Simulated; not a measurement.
This concerns the formation energy of GaAs (P3₂21) from the elements. Reaction: Ga (Cmce) + As (R-3m) → GaAs (P3₂21). Negative: the products are lower in energy. The value is per atom of the solid.

GaAs (P3₂21), 6 atoms in the cell; this is a structure built by hand that this text hasn't matched to a measured one, k-point mesh 12×12×4 on the run's own vectors.
```
CELL_PARAMETERS angstrom
      4.02221     0.00000     0.00000
     -2.01111     3.48334     0.00000
      0.00000     0.00000     8.84504
ATOMIC_POSITIONS crystal
  Ga 0.50219 0.00000 0.66667
  Ga 0.00000 0.50219 0.33333
  Ga 0.49781 0.49781 0.00000
  As 0.50139 0.00000 0.16667
  As 0.00000 0.50139 0.83333
  As 0.49861 0.49861 0.50000
```

Ga (Cmce), 4 atoms in the cell, k-point mesh 16×16×14 on the run's own vectors. Conventional cell: a = 4.512 Å, b = 7.630 Å, c = 4.507 Å, α = 90.00°, β = 90.00°, γ = 90.00°.

As (R-3m), 2 atoms in the cell, k-point mesh 12×12×12 on the run's own vectors. Conventional cell: a = 3.7838 Å, b = 3.7838 Å, c = 10.1036 Å, α = 90.00°, β = 90.00°, γ = 120.00°.

Plane-wave PAW calculations with the program, its default PAW set, cutoff 420 eV, 500 eV for r2SCAN. The structures are at rest with PBE+D3(BJ); other levels are single points on them. HSE06 runs on coarser k-point meshes, mended by the PBE difference between the two meshes. Some cells are metallic or hold partly filled levels, where a hybrid on a coarse mesh is less sure. Neutral cells; Fermi-Dirac smearing of at most 0.10 eV in the solids, energies taken to zero width. The lattices are those relaxed with PBE+D3(BJ), so at other levels the solids can be strained, which adds to the spread. A dispersion term (D3(BJ), or D4 for r2SCAN) was computed beside these levels and is taken off wherever the name lacks it. Static lattices, no vibrational contributions. Cells are local rest points, mostly with their start's symmetry.

**Question.** Give the value at the level PBE+D3(BJ).

**Answer.** -0.15 eV/atom, for Ga (Cmce) + As (R-3m) → GaAs (P3₂21).

**Question.** List the value at the remaining levels and say how far they part.

**Answer.** 
```csv
Method,value (eV/atom),less PBE+D3(BJ)
PBE,-0.16,-0.01
r2SCAN+D4,-0.24,-0.09
HSE06,-0.25,-0.10
```

The levels shown span 0.10 eV/atom, from HSE06 (-0.25) to PBE+D3(BJ) (-0.15).
